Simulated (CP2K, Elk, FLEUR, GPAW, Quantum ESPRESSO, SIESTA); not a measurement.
**Code comparison for MnO (Fm-3m, 4 atoms in the cell)**

Self-consistent single point.

```xyz
4
Lattice="4.4804 2.2402 2.2402 2.2402 4.4804 2.2402 2.2402 2.2402 4.4804" Properties=species:S:1:pos:R:3 pbc="T T T"
Mn     0.0000     0.0000     0.0000
Mn     4.4804     4.4804     4.4804
O      2.2402     2.2402     2.2402
O      6.7206     6.7206     6.7206
```
Moments meant for the start (each program seeds them in its own way; μB, in the order of the atoms Mn Mn O O): 5.0 -5.0 0.0 0.0.

All programs got the same cell, k-point mesh and kind of occupations, and the same starting moments (in Quantum ESPRESSO's words: occupations = smearing; smearing = fermi-dirac; degauss = 0.0036749 Ry; nspin = 2; K_POINTS = automatic 5 5 5 0 0 0); potentials, basis and cutoffs are each program's usual ones.

| code | model | gap on the mesh (eV) | k-points | cutoff |
|---|---|---|---|---|
| Quantum ESPRESSO | PBE, SSSP 1.1.2 efficiency (PBE) pseudopotentials | 0.849 | 19 | 55 Ry |
| GPAW | PBE, GPAW PAW datasets PBE (gpaw-data 1.0.1) | 0.770 | 19 | 900 eV |
| FLEUR | PBE, all-electron FLAPW (FLEUR), scalar-relativistic valence | 0.872 | 19 | Kmax 4.2 1/bohr |
| CP2K | PBE, GPW, DZVP-MOLOPT-SR-GTH basis, GTH-PBE potentials (GTH_POTENTIALS) | 0.904 | 63 | grid 600 Ry |
| Elk | PBE, all-electron FP-LAPW, Elk's shipped species files, APW+lo basis with extra local orbitals | 0.871 | 19 | rgkmax 7.5 |
| SIESTA | GGA PBE, numerical atomic orbitals TZP, PseudoDojo PBE standard norm-conserving potentials (rewritten from UPF to PSML) | 0.996 | 63 | grid 350 Ry |

Gaps are read on the mesh.

The spread over the programs that give each value: gap on the mesh within 0.226 eV.

The starting cell has typed, rounded lattice constants, without a prior relaxation at this level. Its lattice was rescaled by a random factor within 2.5 % of one. On Quantum ESPRESSO's run: The magnetic order is the one reached from the typed start; others were not searched systematically. In the base run, with a pressure of about -4 GPa the cell is away from its equilibrium volume at this level.

Q: Why do the programs differ, and what cannot be compared?

A: Differences of this kind can come from the potentials, where these differ, and from what each basis and cutoff leave unconverged. The zero of total energies and Fermi levels follows the potentials and each program's conventions, so they are not compared here. CP2K and SIESTA use small atom-centred bases, whose incompleteness enters pressures, forces and empty levels differently from a plane-wave cutoff. FLEUR and Elk treat all electrons, but the usual bases taken here (sphere radii, linearisation, local orbitals, empty states) were not tested for convergence, so the values are no reference for the others. Site moments depend on each program's spheres or projections; the total moment of the cell does not. The programs reduce the same mesh by symmetry to different extents, which changes the work and not the result. In the gap, SIESTA (by 0.187) lies more than 0.12 eV from the median of the plane-wave programs.

Left out of this page: unnamed code (not drawn, or without a comparable value); ABINIT (with a known weakness of the program).
